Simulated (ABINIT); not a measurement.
## σxx against uniaxial strain in antifluorite Be2C (space group 225): C11 (ABINIT, LDA)

```xyz
3
Lattice="0.0000 2.1354 2.1354 2.1034 0.0000 2.1354 2.1034 2.1354 0.0000" Properties=species:S:1:pos:R:3 pbc="T T T"
Be     1.0517     1.0677     1.0677
Be     3.1551     3.2031     3.2031
C      0.0000     0.0000     0.0000
```

Computed with LDA (PW92), norm-conserving pseudopotentials (PseudoDojo nc-sr-04 LDA standard) (plane waves; ABINIT). Settings: pseudos = [Be.upf, C.upf]; ecut = 1551 eV; ixc = 7; occopt = 3; tsmear = 0.00036749 Ha; ngkpt = 16 16 16; nshiftk = 1; shiftk = 0 0 0; potentials = PseudoDojo nc-sr-04 LDA standard; nband = 11; kptopt = 1; nstep = 100; tolvrs = 1e-11. The cell above is the first row's. The rows stretch one cube axis (x) by the strain ε and hold the other two. Stress is positive in tension. In all rows fractional positions and the k mesh are held.

```csv
ε (%),σxx (GPa)
-1.5,-9.36
-1.0,-6.18
-0.5,-3.05
0.0,0.01
0.5,3.02
1.0,5.97
1.5,8.86
2.0,?
```

Taking a parabola for σxx over the 7 complete rows: Least squares gives σxx = 0.012 + 6.0736·ε - 0.1167·ε². Residuals (row less fit): 0.001, -0.002, 0.004, -0.002, 0.000, 0.001, 0.000; standard error 0.003 (degrees of freedom: 4). The slope at ε = 0, 6.0736 GPa per cent, gives C11 ≈ 100 × 6.0736 = 607 GPa, for the static lattice.

Predict the withheld σxx at ε = 2.0 from the fit, and compare with the calculation.

σxx = 0.012 + 6.0736 × 2.0 - 0.1167 × 2.0² = 11.692 GPa. The calculation gives 11.70 GPa, 0.008 GPa above the prediction (under 0.05 % of the range of σxx in the table). The row lies outside the fitted rows, so this is an extrapolation.

Carrying the step between the two nearest rows on in a straight line would have given 11.75, off by 0.05; series whose last step already gives the withheld value aren't shown. The reference cell has the volume at which an earlier scan in this program and functional put its minimum by a fit. The runs keep the symmetry of the cell, so they don't test it for distortions. The unstrained cell stands at a pressure of -0.01 GPa, and the constants belong to that pressure. By symmetry this strain leaves no force on the atoms; the largest in the rows is 0.000 eV/Å. Cutoffs and mesh are single choices, not tested for convergence of this quantity. Series with a scatter that would blur these digits, or in which a gap closes, are not shown. Strain series were run only where this level's volume lies within 10 % of a first guess from the measured size.
